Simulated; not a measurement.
The parent structure is ScAl$_{3}$ in the Cu3Au type structure (space group Pm-3m, No. 221; a = 4.107 Å; relaxed with 0.1 eV smearing). Axes: x, y, z lie along the cube axes.

Level of theory: PBE/PAW, no spin-orbit coupling.

It is then changed as follows: the cell is compressed by 1.20 % along z with no lateral relaxation; the atoms relax in the strained cell.

Question: Predict the stress tensor and what it implies for the stiffness.

Answer: Stress of the strained cell less that of the base (GPa, compression positive):
```
    0.5     0.0     0.0
    0.0     0.5     0.0
    0.0     0.0     2.2
```

Then −Δσ_ii/ε with ε = -0.0120 gives relaxed-ion elastic constants: C33 ≈ 185 GPa, C13 ≈ 42 GPa and C23 ≈ 42 GPa.

Whether these cells are dynamically stable was not tested. All final runs are without spin polarisation.
